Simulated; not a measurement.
# Ru interstitial in silicon

Level of theory: PBE, PAW (plane waves to 420 eV). The supercell holds 64 host sites (2×2×2 repeats of a cell of 8 atoms), with a 2×2×2 shifted k-point sampling for the final energies. Site at the start: void with 4Si nearest. Finite-size correction: monopole term and site-potential alignment. Dielectric constants: PBE linear response of the host. Host gap at this level: 0.61 eV. A cell of this size leaves errors of a few tenths of an eV. The semilocal functional narrows the gap, so deep levels can fall outside it. Spin–orbit coupling is left out. Each state is the lowest found from its start.

Formation energies E_f are given with the Fermi level at the valence-band maximum. Chemical conditions: impurity bounded by its compound with the host (Δμ(Ru) = -1.27 eV, bounded by RuSi (P2_13); only phases computed here count, gases as isolated molecules at 0 K). Reference phases: Ru: hcp Ru.

The name describes the start; the neighbours show where the atoms ended.

Charges with a result: +2, +1, 0, −1. Others weren't obtained, and one of them could lie lower, also by skipping a charge.

| charge | moment (μB) | point group | largest move off a lattice site (Å) | neighbours of the last Ru atom of the defect at the end (Å) | image correction with alignment (eV) | E_f, impurity bounded by its compound with the host (eV) | above the lowest spin state (eV) |
|---|---|---|---|---|---|---|---|
| +2† | not spin-polarised | – | 0.10 | Si 2.46, Si 2.47, Si 2.47, Si 2.47 | 0.98 | – | 0.00 |
| +2† | 0.0 | – | 0.10 | Si 2.46, Si 2.47, Si 2.47, Si 2.47 | 0.98 | – | 0.00 |
| +1† | 1.0 | – | 0.10 | Si 2.46, Si 2.46, Si 2.46, Si 2.46 | 0.38 | – | 0.00 |
| +1† | 1.0 | – | 0.10 | Si 2.46, Si 2.46, Si 2.46, Si 2.46 | 0.38 | – | 0.00 |
| 0 | 2.0 | Td | 0.09 | Si 2.46, Si 2.46, Si 2.46, Si 2.46 | 0.00 | 2.84 | 0.00 |
| 0† | not spin-polarised | – | 0.10 | Si 2.46, Si 2.46, Si 2.46, Si 2.46 | 0.00 | 3.00 | 0.16 |
| −1† | 1.0 | – | 0.10 | Si 2.46, Si 2.47, Si 2.47, Si 2.47 | -0.15 | – | 0.00 |

† Not settled in this cell, so no level is given: charge +2: carriers not clearly localised, level within 0.1 eV of a band edge or past it; charge +1: a level filled in part, level within 0.1 eV of a band edge or past it; charge −1: a level filled in part, level within 0.1 eV of a band edge or past it.

Point groups are those of the whole cell at tolerances of 0.03 and 0.1 Å ("near" where only the looser one holds); none is given for unsettled states.

Starting moments that weren't kept: charge +2 began with 4 μB and ended with 0.0; charge +1 began with 3 μB and ended with 1.0.
